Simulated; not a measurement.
The parent structure is Ge in the diamond structure (space group Fd-3m, No. 227).

```
Ge
1.0
    0.00000     2.88084     2.88084
    2.88084     0.00000     2.88084
    2.88084     2.88084     0.00000
Ge
2
Direct
  0.00000   0.00000   0.00000
  0.25000   0.25000   0.25000
```

Cartesian axes are those of the cell as printed.

All numbers come from DFT with PBE, PAW potentials and a 420 eV plane-wave cutoff, without spin-orbit coupling.

Before the change:

The pressure comes out as 0.0 GPa. The shortest interatomic distance is 249.5 pm.

Modification: the cell is compressed by 2.50 % along z with no lateral relaxation, atoms relaxed at fixed cell.

**Question.** How does this affect the pressure, energy relative to the base and shortest interatomic distance?

**Answer.** The pressure (mean of the normal stresses, compression positive) goes from zero to 1.6 GPa; the energy increases by 4.9 meV/atom; the shortest interatomic distance decreases by 2.1 pm to 247.4 pm.

The cells carry an imposed strain or load. No phonon test of stability was made.
